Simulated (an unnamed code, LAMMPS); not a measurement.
# Rutile RuO2: properties by level of theory

Reference values: lattice constant a 4.497 Å (measured, room temperature, no zero-point or thermal correction; as tabulated in Hiroi (2015), arXiv:1503.02262); lattice parameter c 3.105 Å (measured, room temperature, not corrected to a static lattice; as tabulated in Hiroi (2015), arXiv:1503.02262); bulk modulus 270 GPa (measured, room temperature, no zero-point or thermal correction; as tabulated in LI and ZENG (2008), arXiv:0807.3251).

```
level (code)                                  lattice parameter a (Å)  c axis length (Å)  bulk modulus (GPa)
--------------------------------------------  -----------------------  -----------------  ------------------
ionic model grimes2000 (shell model, LAMMPS)                    4.447              3.152                 316
LDA (unnamed code)                                                    4.427              3.073                 301
r²SCAN (unnamed code)                                                 4.480              3.107                 280
```

Differences from the reference values (errors of the level alone only where the reference is corrected to a static lattice):

```json
[
 {"level": "ionic model grimes2000", "lattice constant a (%)": "-1.11", "lattice parameter c (%)": "+1.51", "bulk modulus (%)": "+17.0"},
 {"level": "LDA", "lattice constant a (%)": "-1.56", "lattice parameter c (%)": "-1.03", "bulk modulus (%)": "+11.5"},
 {"level": "r²SCAN", "lattice constant a (%)": "-0.38", "lattice parameter c (%)": "+0.06", "bulk modulus (%)": "+3.7"}
]
```

Nearest: lattice constant a, not ranked (reference at room or unstated temperature); lattice parameter c, not ranked (reference at room or unstated temperature); bulk modulus, not ranked (reference at room or unstated temperature). Empirical potentials aren't ranked on values they can be fitted to.

Empirical potentials (ionic model grimes2000) are fitted to chosen data: where that held the value shown, agreement is built in, and what lay outside the fit can be far off.

The unnamed code's density-functional and Hartree–Fock values are scalar-relativistic unless marked +SOC, with PAW data made under PBE.

The crystal itself was run without spin with LDA, r²SCAN; a magnetic state was not tried in these runs.

Differences are worked out from the printed values.

Computed values are for the static lattice.

The unnamed code is a program for electronic structure.
